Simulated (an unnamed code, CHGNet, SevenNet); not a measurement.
**CdO (model structure, started from the h-BN type, P6₃/mmc, No. 194, 4 atoms in the cell): properties by level of theory**

```tsv
level (code)	equilibrium lattice constant a (Å)	c axis length (Å)
CHGNet 0.3.0	3.930	4.777
SevenNet-l3i5	3.905	4.870
LDA (unnamed code)	3.800	4.673
PBE (unnamed code)	3.902	4.827
PBEsol (unnamed code)	3.847	4.731
PBE-D3(BJ) (unnamed code)	3.870	4.791
```

Caveats: at every level the relaxed cell is over 20 % smaller in volume than the layered h-BN-type start, as the layers closed up into a structure with five-fold coordinated atoms. The unnamed code's density-functional and Hartree–Fock values are scalar-relativistic unless marked +SOC, with PAW data made under PBE.

A model structure was made by putting elements into a prototype or built by hand; it is no filed structure, need not be a known phase, and can be a saddle point held by its symmetry.

The unnamed code is a program for electronic structure.
